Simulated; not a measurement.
A computed series for LiCl: response to strain

Base system: LiCl in the rock salt structure (space group Fm-3m, No. 225).

```yaml
crystal:
  lattice:
    - [0.00000, 2.57520, 2.57520]
    - [2.57520, 0.00000, 2.57520]
    - [2.57520, 2.57520, 0.00000]
  atoms:
    - { symbol: Cl, position: [0.00000, 0.00000, 0.00000] }
    - { symbol: Li, position: [0.50000, 0.50000, 0.50000] }
```

Cartesian axes are those of the cell as printed.

Strains are applied to the cell and any free atomic positions relax; under biaxial strain the out-of-plane vector relaxes too; under stress the whole cell relaxes.

The values are results of PBE (PAW, without spin-orbit coupling), not measurements.

Notes on the quantities. pressure: mean of the normal stresses, compression positive.

| change | space group | band gap | pressure |
|---|---|---|---|
| base | Fm-3m (No. 225) | 6.26 eV | 0.00 GPa |
| biaxial strain −4.57 %, plane normal [110], relaxed out of plane | Immm (No. 71) | 6.27 eV | 2.48 GPa |
| isotropic strain +5.86 % | Fm-3m (No. 225) | 5.41 eV | -3.76 GPa |
| uniaxial strain ε_xx = −4.98 % | I4/mmm (No. 139) | 6.51 eV | 2.01 GPa |
| uniaxial strain ε_xx = −0.80 % | I4/mmm (No. 139) | 6.30 eV | 0.26 GPa |
| uniaxial strain ε_xx = +3.76 % | I4/mmm (No. 139) | 6.00 eV | -1.01 GPa |
| uniaxial strain ε_xx = +4.90 % | I4/mmm (No. 139) | 5.93 eV | -1.25 GPa |
| uniaxial strain ε_zz = −2.49 % | I4/mmm (No. 139) | 6.38 eV | 0.89 GPa |
| uniaxial stress, 8 GPa compression along z | I4/mmm (No. 139) | 6.23 eV | – |
| uniaxial stress, 2 GPa tension along x | I4/mmm (No. 139) | … | – |

Q: Some entries are withheld; estimate them.

A: 
- uniaxial stress, 2 GPa tension along x, band gap: 5.92 eV

Beyond what the load breaks, stability against distortions was not tested.
